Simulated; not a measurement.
Results of revPBE (plane waves, PAW) for MgO2H2 (P-3m1, No. 164).

Numerical settings: plane-wave cutoff 520 eV, 12×12×8 k mesh (along the axes of the cell as run), Fermi–Dirac smearing 0.01 eV, scalar-relativistic PAW data made under PBE.

Shape and atoms are relaxed at each volume, without a dispersion correction. The layers are then hardly held together, with the energy still falling slightly up to the largest volume, and almost only their spacing changes from row to row.

The direct gap at Γ against volume; x = 100 ln(V/10.236 Å³). One gap is withheld.

```
V (Å³/atom)      x  gap (eV)
-----------  -----  --------
9.826        -4.09         ?
10.031       -2.02     3.659
10.236        0.00     3.592
10.441        1.98     3.529
10.645        3.92     3.472
```

Task: Fit a straight line to the rows shown, give the volume deformation potential and predict the withheld gap.

Result: Means of the 4 rows: x̄ = 0.970, ȳ = 3.5630 eV. Σ(x − x̄)(y − ȳ) = -0.6180 and Σ(x − x̄)² = 19.604, so the slope is -0.0315 eV per unit of x, and dE_g/d ln V is 100 times that. It describes the pulling apart of the layers, not a uniform expansion. At x = -4.09: 3.5630 + (-0.0315) × (-4.09 − (0.970)) = 3.722 eV. The run gives 3.735 eV, 0.013 eV above the line, as the curve bends the same way over all rows.

Note: 10.236 Å³/atom is where the relaxation stopped, within its stress tolerance of 0.02 GPa, and no well-defined equilibrium volume. It lies far above the published cell's volume, as revPBE alone lacks the dispersion that helps to hold the layers together.

The program is a quantum-chemistry and plane-wave code.
